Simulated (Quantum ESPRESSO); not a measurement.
Quantum ESPRESSO 7.5, DFT, PBE, plane waves, SSSP 1.1.2 efficiency PBE: Al(111) slab of 6 layers, 1x1, atoms displaced (Al6), unrelaxed, 6 atoms. Basis and mesh were picked for this test and aren't claimed converged.

* **cell**: 2.86, 2.86, 20.69 Å; 90, 90, 60°
* **distance to the nearest atom**: 2.62 to 2.81 Å
* **task**: scf
* **k mesh**: 10×10×1
* **ecutwfc**: 45 Ry
* **ecutrho**: 360 Ry
* **occupations**: smearing
* **smearing**: mv
* **degauss**: 0.02 Ry
* **conv_thr**: 6e-09 Ry
* **tprnfor**: true
* **tstress**: false
* **k-point pools (-nk)**: 8
* **diagonalization**: david (default)
* **k-points computed**: 52
* **bands**: 13
* **electrons**: 18
* **G-vectors of the density**: 114441
* **FFT grid**: 36×36×240

One run each.

All on 8 ranks. Base settings, kept where nothing else is said: mixing_mode = plain (default), mixing_beta = 0.7 (default), mixing_ndim = 8 (default). The settings tried:
- mixing_beta = 0.1
- mixing_mode = TF, mixing_beta = 1
- mixing_ndim = 2
- mixing_beta = 0.4
- mixing_mode = TF
- mixing_ndim = 16
- mixing_mode = local-TF, mixing_beta = 0.4
- mixing_beta = 1
- mixing_mode = TF, mixing_beta = 0.4
- mixing_beta = 0.2
- mixing_mode = TF, mixing_beta = 0.1
- mixing_mode = local-TF
- mixing_ndim = 4
- mixing_mode = local-TF, mixing_beta = 0.1
- mixing_mode = TF, mixing_beta = 0.2
- the base settings
- mixing_mode = local-TF, mixing_beta = 0.2

Task: Name the extremes by SCF iterations: fewest, most, and any that don't converge.

Result: Fewest SCF iterations, with those close behind: mixing_mode = TF, mixing_beta = 1 (14); mixing_mode = local-TF (14); mixing_beta = 0.4 (15); mixing_mode = local-TF, mixing_beta = 0.4 (15); mixing_ndim = 16 (15); the base settings (16); mixing_mode = TF (16). Most among those that reach the base run's result: mixing_mode = TF, mixing_beta = 0.1 (35); mixing_mode = TF, mixing_beta = 0.2 (32). No count from: mixing_ndim = 2 (unfinished when stopped at the time that we allowed, after 82 SCF iterations). All the others converged.

```
setting                                    SCF iterations        end
-----------------------------------------  --------------  ---------
mixing_mode = TF, mixing_beta = 1                      14  converged
mixing_mode = local-TF                                 14  converged
mixing_beta = 0.4                                      15  converged
mixing_mode = local-TF, mixing_beta = 0.4              15  converged
mixing_ndim = 16                                       15  converged
the base settings                                      16  converged
mixing_mode = TF                                       16  converged
mixing_beta = 0.2                                      20  converged
mixing_mode = TF, mixing_beta = 0.4                    20  converged
mixing_beta = 1                                        21  converged
mixing_mode = local-TF, mixing_beta = 0.1              22  converged
mixing_mode = local-TF, mixing_beta = 0.2              22  converged
mixing_beta = 0.1                                      23  converged
mixing_ndim = 4                                        23  converged
mixing_mode = TF, mixing_beta = 0.2                    32  converged
mixing_mode = TF, mixing_beta = 0.1                    35  converged
```
